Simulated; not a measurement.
Convergence test for Cs2H4Pt (P4_2/mnm, 14 atoms in the cell)

```yaml
crystal:
  lattice:
    - [6.19076, 0.00000, 0.00000]
    - [0.00000, 6.19076, 0.00000]
    - [0.00000, 0.00000, 8.85199]
  atoms:
    - { symbol: Cs, position: [0.00000, 0.50000, 0.25000] }
    - { symbol: Cs, position: [0.00000, 0.50000, 0.75000] }
    - { symbol: Cs, position: [0.50000, 0.00000, 0.25000] }
    - { symbol: Cs, position: [0.50000, 0.00000, 0.75000] }
    - { symbol: H, position: [0.50000, 0.50000, 0.31350] }
    - { symbol: H, position: [0.50000, 0.50000, 0.68650] }
    - { symbol: H, position: [0.00000, 0.00000, 0.81350] }
    - { symbol: H, position: [0.00000, 0.00000, 0.18650] }
    - { symbol: H, position: [0.31137, 0.68863, 0.50000] }
    - { symbol: H, position: [0.68863, 0.31137, 0.50000] }
    - { symbol: H, position: [0.81137, 0.81137, 0.00000] }
    - { symbol: H, position: [0.18863, 0.18863, 0.00000] }
    - { symbol: Pt, position: [0.50000, 0.50000, 0.50000] }
    - { symbol: Pt, position: [0.00000, 0.00000, 0.00000] }
```

Computed with LDA (PW92), default PAW files made with PBE (plane waves).

The starting cell comes from a database of computed structures (which also holds hypothetical and non-ambient phases and stackings), without a prior relaxation at this level. Spin-orbit coupling is off. The program's pressure includes its estimate of the finite-basis (Pulay) stress.

Held fixed: hamiltonian.xc = lda; hamiltonian.pseudopotentials = {kind: paw} (the program's default PAW files); scf.occupations.method = fixed.

ΔF is the free energy per atom less that of the last row (13 13 9).

| kpoints.mp_grid.grid | ΔF (meV/atom) | pressure (GPa) | largest force (eV/Å) | gap on the mesh (eV) | k-points |
|---|---|---|---|---|---|
| 1 1 1 | -102.9 | -3.05 | 0.300 | 3.330 | 1 |
| 2 2 1 | -0.12 | -1.57 | 0.042 | 3.269 | 3 |
| 2 2 2 | 1.48 | -1.52 | 0.026 | 3.252 | 6 |
| 3 3 2 | -0.03 | -1.56 | 0.018 | 3.187 | 6 |
| 4 4 3 | 0.00 | -1.55 | 0.018 | 3.204 | 12 |
| 5 5 3 | 0.00 | -1.55 | 0.018 | 3.220 | 12 |
| 5 5 4 | 0.00 | -1.55 | 0.018 | 3.207 | 18 |
| 6 6 4 | 0.00 | -1.55 | 0.018 | 3.187 | 30 |
| 7 7 5 | 0.00 | -1.55 | 0.018 | 3.187 | 30 |
| 9 9 6 | 0.00 | -1.55 | 0.018 | 3.187 | 60 |
| 11 11 8 | 0.00 | -1.55 | 0.018 | 3.192 | 105 |
| 13 13 9 | 0.00 | -1.55 | 0.018 | 3.184 | 140 |

Gap on the mesh within 0.01 eV of the last row: from kpoints.mp_grid.grid = 6 6 4 on; the one before it is off by 0.023 eV.

Pressure within 0.5 GPa of the last row: from kpoints.mp_grid.grid = 2 2 1 on; the one before it is off by 1.5 GPa. The value it settles on is -1.6 GPa at this level of theory and with the other settings as held.

The gap is read on the k-point mesh of the run and can differ from the gap over the whole zone at this level.

Keys are those of the program.
